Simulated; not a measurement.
**Gaps of 6 crystals under uniaxial stress along [110]**

Cells relaxed with PBEsol to the stress (compression positive), bands by PBEsol with spin-orbit coupling, rigid bands (plane waves, PAW). The strain is along the load.

| Crystal | gap unloaded (eV) | tension (GPa) | strain (%) | gap (eV) | compression (GPa) | strain (%) | gap (eV) |
|---|---|---|---|---|---|---|---|
| zincblende CdSe (F-43m) | 0.364 | -1.00 | 2.32 | 0.309 | 1.00 | -2.22 | 0.322 |
| zincblende CdS (F-43m) | 0.997 | -1.00 | 2.02 | 0.944 | 1.00 | -1.96 | 0.953 |
| zincblende BP (F-43m) | 1.102 | -2.00 | 0.53 | 1.052 | 2.00 | -0.52 | 1.052 |
| zincblende ZnSe (F-43m) | 1.114 | -1.00 | 1.29 | 1.064 | 2.00 | -2.41 | 1.072 |
| zincblende AlAs (F-43m) | 1.247 | -1.00 | 0.96 | 1.191 | 1.00 | -0.93 | 1.191 |
| zincblende AlP (F-43m) | 1.433 | -1.00 | 0.82 | 1.384 | 1.00 | -0.80 | 1.377 |

Question: Work out the change of the gap per unit strain on each side. Which crystal answers most strongly to tension, and does the size follow the gap?

Answer: 
| Crystal | tension (eV) | compression (eV) |
|---|---|---|
| CdSe (F-43m) | -2.4 | 1.9 |
| CdS (F-43m) | -2.6 | 2.2 |
| BP (F-43m) | -9.4 | 9.6 |
| ZnSe (F-43m) | -3.9 | 1.7 |
| AlAs (F-43m) | -5.8 | 6.0 |
| AlP (F-43m) | -6.0 | 7.0 |

Strongest under tension, with those that 0.01 eV in the gaps can't tell from it: BP (F-43m). The rank correlation of the size under tension with the unloaded gap is 0.66. In 6 of 6 crystals the two values differ in sign, which marks a turning point of the gap near zero load.

Gaps are resolved to about 0.01 eV, and the values are means up to the load shown; the lowest valley can differ between crystals and loads. Every relaxation keeps its starting phase, so transitions and fracture can't show.

CdS (F-43m) is not the form stable at room temperature and pressure; it is a metastable, high-pressure, high- or low-temperature or hypothetical form.
